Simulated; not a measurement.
```
ZrS
1.0
    3.47495     0.00000     0.00000
   -1.73748     3.00940     0.00000
    0.00000     0.00000     7.99399
Zr S
2 2
Direct
  0.33333   0.66667   0.03311
  0.66667   0.33333   0.53311
  0.33333   0.66667   0.34169
  0.66667   0.33333   0.84169
```

No spin polarisation.

The values are results of PBEsol (plane waves to 420 eV, PAW, without spin-orbit coupling), not measurements. Γ-centred 15×15×6 mesh, Fermi–Dirac width 0.05 eV.

Q: What is the computed width of the top valence band?

A: 1.05 eV.

Q: Estimate the band gap.

A: Under 0.05 eV.

Q: Estimate the smallest direct gap found along the high-symmetry lines.

A: 0.14 eV.

This is a hypothetical wurtzite-type phase, made by putting Zr in place of Zn in ZnS: it was relaxed in the symmetry of its start and not tested for stability. A zero or small gap at this level can be the functional's error rather than a property of the material.

The program is a quantum-chemistry and plane-wave code.
